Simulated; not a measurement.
Consider the formation energy of the neutral V_C in NbC (rock salt, Fm-3m). Reaction: 8 NbC (rock salt) → cell A + C (graphite).

Cell A: a supercell of 16 sites of NbC (rock salt, Fm-3m) with one empty C site amid 6 Nb; spin state with PBE: run without spin, k-point mesh 6×6×6.
```yaml
crystal:
  lattice:
    - [6.29290, 0.00000, 0.00000]
    - [3.14645, 5.44981, 0.00000]
    - [3.14645, 1.81660, 5.13813]
  atoms:
    - { symbol: Nb, position: [0.00401, 0.99599, 0.99599] }
    - { symbol: Nb, position: [0.00401, 0.99599, 0.50401] }
    - { symbol: C, position: [0.75000, 0.25000, 0.75000] }
    - { symbol: Nb, position: [0.00401, 0.50401, 0.99599] }
    - { symbol: C, position: [0.75000, 0.75000, 0.25000] }
    - { symbol: Nb, position: [0.00000, 0.50000, 0.50000] }
    - { symbol: C, position: [0.75000, 0.75000, 0.75000] }
    - { symbol: Nb, position: [0.50000, 0.00000, 0.00000] }
    - { symbol: C, position: [0.25000, 0.25000, 0.25000] }
    - { symbol: Nb, position: [0.49599, 0.99599, 0.50401] }
    - { symbol: C, position: [0.25000, 0.25000, 0.75000] }
    - { symbol: Nb, position: [0.49599, 0.50401, 0.99599] }
    - { symbol: C, position: [0.25000, 0.75000, 0.25000] }
    - { symbol: Nb, position: [0.49599, 0.50401, 0.50401] }
    - { symbol: C, position: [0.25000, 0.75000, 0.75000] }
```

Reference: C (graphite, P6₃/mmc), 4 atoms in the cell, k-point mesh 18×18×6 on the run's own vectors. Conventional cell: a = b = 2.465 Å, c = 6.731 Å, α = β = 90.00°, γ = 120.00°.

Reference: NbC (rock salt, Fm-3m), 16 atoms in the cell, a perfect crystal on lattice vectors that match the other cells'; spin state with PBE: run without spin, k-point mesh 6×6×6 on the run's own vectors.

Computed with an electronic-structure code (plane waves, PAW), its PAW set soft_1, cutoff 420 eV, 500 eV for r2SCAN. The structures are at rest with PBE+D3(BJ), within the held lattices; other levels are single points on them. Neutral cells; Fermi-Dirac smearing of at most 0.05 eV in the solids, energies taken to zero width. The lattices are those relaxed with PBE+D3(BJ), so at other levels the solids can be strained, which adds to the spread. A dispersion term (D3(BJ), or D4 for r2SCAN) was computed beside these levels and is taken off wherever the name lacks it. Static lattices, no vibrational contributions. Cells are local rest points, mostly with their start's symmetry. Values are for these cell sizes. The cell is small for its defects, so this is an ordered compound on the host's lattice rather than an isolated defect. The value holds for the reservoirs listed; other chemical potentials shift it. Cell A has symmetry Fm-3m and got no random move, so less symmetric positions, which may lie lower, weren't tried.

Question: What value does r2SCAN give?

Answer: 0.49 eV, for 8 NbC (rock salt) → cell A + C (graphite).

Question: How does the value move with the functional?

Answer: 
| Level | value (eV) | less r2SCAN |
|---|---|---|
| PBE | 0.27 | -0.22 |
| r2SCAN+D4 | 0.60 | 0.11 |

The levels span 0.33 eV, from PBE (0.27) to r2SCAN+D4 (0.60).

The program is an electronic-structure code.
